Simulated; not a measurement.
Start of a relaxation of (Al,Ga,In)As alloy cell AlGa2In5As8 (zinc blende start), prepared with a machine-learned potential:

```yaml
crystal:
  lattice:
    - [0.00064, 6.02562, 6.02612]
    - [6.02677, 0.00000, 6.02677]
    - [6.02612, 6.02562, 0.00064]
  atoms:
    - { symbol: Ga, position: [0.99967, 0.00033, 0.99967] }
    - { symbol: In, position: [0.00118, 0.00295, 0.49868] }
    - { symbol: Ga, position: [0.00208, 0.49792, 0.00208] }
    - { symbol: In, position: [0.00118, 0.49718, 0.49868] }
    - { symbol: In, position: [0.49868, 0.00295, 0.00118] }
    - { symbol: Al, position: [0.49759, 0.00241, 0.49759] }
    - { symbol: In, position: [0.49868, 0.49718, 0.00118] }
    - { symbol: In, position: [0.50092, 0.49908, 0.50092] }
    - { symbol: As, position: [0.11353, 0.13590, 0.11353] }
    - { symbol: As, position: [0.13846, 0.11294, 0.63566] }
    - { symbol: As, position: [0.11353, 0.63704, 0.11353] }
    - { symbol: As, position: [0.11859, 0.61934, 0.64273] }
    - { symbol: As, position: [0.63566, 0.11294, 0.13846] }
    - { symbol: As, position: [0.61875, 0.11770, 0.61875] }
    - { symbol: As, position: [0.64273, 0.61934, 0.11859] }
    - { symbol: As, position: [0.61875, 0.64479, 0.61875] }
```

These are PBE (plane waves to 420 eV, PAW) values and carry that method's errors. No spin–orbit coupling. Its k-point mesh 4×4×4, Fermi–Dirac width 0.01 eV.

Held fixed: nothing of the cell; free forces relaxed under 0.03 eV/Å.

### Question
What does it relax into, and how much energy is released?

### Answer
The energy falls by 0.035 eV, and the end has space group Imm2, which the start had and the run cannot lower.

```yaml
crystal:
  lattice:
    - [0.00075, 6.03467, 6.01156]
    - [6.01231, 0.00000, 6.01231]
    - [6.01156, 6.03467, 0.00075]
  atoms:
    - { symbol: Ga, position: [0.00002, 0.99998, 0.00002] }
    - { symbol: In, position: [0.00007, 0.00049, 0.49998] }
    - { symbol: Ga, position: [0.00014, 0.49986, 0.00014] }
    - { symbol: In, position: [0.00007, 0.49946, 0.49998] }
    - { symbol: In, position: [0.49998, 0.00049, 0.00007] }
    - { symbol: Al, position: [0.49970, 0.00030, 0.49970] }
    - { symbol: In, position: [0.49998, 0.49946, 0.00007] }
    - { symbol: In, position: [0.50023, 0.49977, 0.50023] }
    - { symbol: As, position: [0.11550, 0.13469, 0.11550] }
    - { symbol: As, position: [0.13589, 0.11500, 0.63410] }
    - { symbol: As, position: [0.11550, 0.63430, 0.11550] }
    - { symbol: As, position: [0.11981, 0.61989, 0.64040] }
    - { symbol: As, position: [0.63410, 0.11500, 0.13589] }
    - { symbol: As, position: [0.61930, 0.11944, 0.61930] }
    - { symbol: As, position: [0.64040, 0.61989, 0.11981] }
    - { symbol: As, position: [0.61930, 0.64196, 0.61930] }
```
